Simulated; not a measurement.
## What strain tensor (xx, yy, zz, yz, xz, xy) = (+2.82, +0.27, +0.83, −0.66, −0.12, +0.48) % does to IrO2

The reference is IrO2 in the rutile structure (space group P4_2/mnm, No. 136; a = 4.529 Å, c = 3.180 Å). Axes: x, y, z lie along a, b, c of the conventional cell.

The change: strain tensor (xx, yy, zz, yz, xz, xy) = (+2.82, +0.27, +0.83, −0.66, −0.12, +0.48) %, atoms relaxed at fixed cell.

All numbers come from an electronic-structure code, PBE, PAW, cutoff 420 eV, no SOC. Γ-centred 10×10×15 mesh, Fermi–Dirac width 0.05 eV.

The volume per atom increases by 0.43 Å³ (10.87 Å³ → 11.30 Å³) and the shortest interatomic distance goes up by 0.040 bohr, from 3.733 bohr to 3.773 bohr. The energy rises by 15 meV/atom and the pressure (mean of the normal stresses, compression positive) goes from zero to -9.4 GPa. The band gap is still zero and the largest internal atomic displacement amounts to 0.013 Å. The stress (xx, yy, zz, yz, xz, xy; compression positive) comes out as (-10.2, -8.2, -9.8, 1.4, 0.2, -1.7) GPa (rough).

Final structure:

```
IrO2
1.0
    4.65699     0.02174    -0.00521
    0.02174     4.54149    -0.02989
   -0.00366    -0.02099     3.20620
Ir O
2 4
Direct
  0.00000   0.00000   0.00000
  0.50000   0.50000   0.50000
  0.30988   0.30666   0.99769
  0.81000   0.19325   0.50170
  0.19000   0.80675   0.49830
  0.69012   0.69334   0.00231
```

Without a gap, meshes like the base's 10×10×15 leave anisotropic stresses uncertain by several tenths of a GPa, and small strain energies with them. No phonon test of stability was made. No Hubbard U is applied, and correlation can decide whether such a compound is a metal. All final runs are without spin polarisation.
